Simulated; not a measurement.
Start from WSe₂ (space group P6_3/mmc, No. 194; a = 3.279 Å, c = 12.786 Å; layered, stacked along the Cartesian z axis). Axes: x lies along a and z along c of the hexagonal cell.

Computed with plane-wave PAW DFT at the PBE-D3(BJ) level (unnamed code 420 eV), scalar-relativistic without spin-orbit coupling.

Strains are applied to the cell and any free atomic positions relax.

One change was made to it. Results:

```tsv
quantity	base	after
energy relative to the base (free energy F)	0 meV/atom	+2.2 meV/atom
hole mass	1.3 mₑ along c, 0.70 mₑ across (at Γ)	1.3 mₑ along z, 0.70 mₑ across (at Γ)
band gap	0.87 eV	0.89 eV
shortest interatomic distance	4.788 bohr	4.783 bohr
```

Problem. Which change produced these results?
A. tensor shear ε_xz = +1.33 %
B. tensor shear ε_xz = +2.00 %
C. tensor shear ε_xz = +0.67 %

Solution. B, tensor shear ε_xz = +2.00 %. For comparison, the energy relative to the base in the other runs: tensor shear ε_xz = +1.33 % gives +1.0 meV/atom; tensor shear ε_xz = +0.67 % gives +0.3 meV/atom.

Spin-orbit coupling, missing from the scalar runs, can matter with W. Masses are band curvatures over ±0.01 Å⁻¹ around the edge. Whether these cells are dynamically stable was not tested.
